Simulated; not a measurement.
GaAs under load (space group I-4m2), r2SCAN with spin-orbit coupling, rigid bands. Condition of this run: biaxial stress xx = yy = -2 GPa (compression positive) (the target of the relaxation). Band gap 0.63 eV, N_c = 2.57e17 cm⁻³ and N_v = 2.91e18 cm⁻³ at 300 K, conductivity masses along y (a = (0.00, 2.88, 2.79) Å; b = (2.88, 0.00, 2.79) Å; c = (2.88, 2.88, 0.00) Å) of 0.0522 mₑ (electrons) and 0.378 mₑ (holes). Take k_BT = 0.02585 eV.

Q: What thermal injection velocity √(2k_BT/πm) limits a ballistic channel along the direction named?

A: 2.35e7 cm/s for electrons and 8.75e6 cm/s for holes, a ratio of √(m_h/m_e) = 2.69, for dilute carriers.

Q: Find the intrinsic carrier density and the intrinsic Fermi level.

A: n_i = √(N_c N_v) exp(−E_g/2k_BT) = 8.65e17 × exp(−0.63/(2 × 0.02585)) = 4.4e12 cm⁻³. The level lies (k_BT/2) ln(N_v/N_c) = 31 meV from mid-gap (positive towards the conduction band). Each 0.1 eV added to the gap lowers n_i by a factor of 6.9.

Rigid bands with the computed gap, which r2SCAN makes too small for GaAs, so the real n_i is far lower; masses take one relaxation time for all states.
